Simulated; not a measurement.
**Ag on monolayer 1H WS2, one in a 3x3 cell, started at the site 'hollow S-S-S'**

Host crystal: monolayer 1H WS2, with a band gap (PBE, scalar-relativistic without spin-orbit coupling).

All values below come from PBE (plane waves to 420 eV, PAW).

Set-up: 28 atoms; mesh 2x2x1; 0.01 eV smearing; dipole correction on; 1 atoms held, the rest relaxed; held to the part of the start's symmetry that mesh and held atoms allow; spin-polarised, ending with about 0.5 μB a cell, a value that depends on the mesh; orders that need a larger cell were not tried, no spin-orbit, no U, no dispersion correction. The slab shows no gap over 0.04 eV on its mesh. At the end it is bonded to 3 S. In PBE it is, or lies within 0.03 eV of, the lowest of the starts that converged.

```
Item                                                                                                                    Value
--------------------------------------------------------------------------------------  -------------------------------------
adsorption energy against an atom of fcc Ag                                                                           2.14 eV
work function of the top face                                                                                         3.99 eV
change of the step from the bottom to the top vacuum level, against the clean slab                                   -0.39 eV
energy released by relaxation                                                                                         0.15 eV
height of the binding atom over the mean of the host atoms within 0.3 Å of the top one                             4.011 bohr
nearest host atoms of the binding atom                                                  S at 2.79 Å, S at 2.79 Å, S at 2.79 Å
largest move of a host atom                                                                                            0.02 Å
cost                                                                                            around 5 core-minutes (rough)
```

A negative adsorption energy means that the adsorbate is more stable on the surface than in its reference.
